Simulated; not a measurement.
**ZrS2 under a change: Li interstitial (started 2.59 Å from the nearest host atom), symmetric start**

Take a 12-atom supercell of ZrS$_{2}$ in the CdI2 type structure (space group P-3m1, No. 164; a = 3.674 Å, c = 5.860 Å; layered, stacked along the Cartesian z axis) at its relaxed geometry as the base.

Perturbation: one Li atom is added in an open site, starting 2.59 Å from the nearest host atom, atoms relaxed at fixed cell.

Calculations: plane-wave PAW DFT at the r2SCAN+rVV10 level (unnamed code 500 eV), no spin-orbit coupling. Settings: 6×6×6 k-points, 0.01 eV Fermi–Dirac smearing.

| quantity | base | changed | shift |
|---|---|---|---|
| pressure | 0.0 GPa | -0.2 GPa | -0.2 GPa |
| largest displacement of a host atom from its site in the perfect cell | – | 0.03 Å | – |
| final site of the added atom | – | 6 S at 2.57 Å (octahedral) | – |

Final structure:

```
CELL_PARAMETERS angstrom
      7.34860     0.00000     0.00000
     -3.67430     6.36408     0.00000
      3.67430     6.36408     5.86030
ATOMIC_POSITIONS crystal
  Zr 0.00000 0.00000 0.00000
  Zr 0.00000 0.50000 0.00000
  Zr 0.50000 0.00000 0.00000
  Zr 0.50000 0.50000 0.00000
  S  0.91647 0.08250 0.25147
  S  0.92076 0.58743 0.24591
  S  0.41455 0.08250 0.25147
  S  0.41455 0.58058 0.25147
  S  0.58545 0.41942 0.74853
  S  0.58545 0.91750 0.74853
  S  0.07924 0.41257 0.75409
  S  0.08353 0.91750 0.74853
  Li 0.00000 0.00000 0.50000
```

The magnetic state is the one reached from the starting moments; the real material's order can differ, and small cells can't hold many antiferromagnetic ones. The cell is small, so the values are those of an ordered compound at a high defect concentration; dilute-limit values will differ. A case with no gap was solved on a k-mesh chosen for an insulator, which is coarse for it. The defect started on the symmetric site and kept its symmetry, so it may sit on a saddle. Starting moments died away, wholly or in part, for Li interstitial (started 2.59 Å from the nearest host atom); another magnetic solution may exist. The defect cell is spin-polarised and ends with 0.0 μB.
